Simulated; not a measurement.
Start from Y in the hcp (Mg type) structure (space group P6_3/mmc, No. 194; relaxed with 0.1 eV smearing).

```
Y
1.0
    3.65235     0.00000     0.00000
   -1.82617     3.16303     0.00000
    0.00000     0.00000     5.70294
Y
2
Cartesian
  1.82617   1.05434   4.27720
  0.00000   2.10868   1.42573
```

Cartesian axes are those of the cell as printed.

All numbers come from PBE (plane waves to 420 eV, PAW, spin-orbit coupling left out).

It is then changed as follows: uniaxial strain ε_xx = +2.50 %, all other strain components held at zero, atoms relaxed at fixed cell.

Predict the stress tensor and what it implies for the stiffness.

Stress of the strained cell less that of the base (GPa, compression positive):
```
   -1.8     0.0     0.0
    0.0    -0.6     0.0
    0.0     0.0    -0.5
```

Then −Δσ_ii/ε with ε = 0.0250 gives secant stiffness values (nonlinear terms included at this strain): C11 ≈ 70 GPa, C12 ≈ 24 GPa and C13 ≈ 20 GPa.

As a check, the harmonic strain energy −½ V₀ Δσ:ε is 4.5 meV/atom; the computed energy rise is 4.6 meV/atom.

Whether these cells are dynamically stable was not tested. The final runs are not spin-polarised.

The program is a quantum-chemistry and plane-wave code.
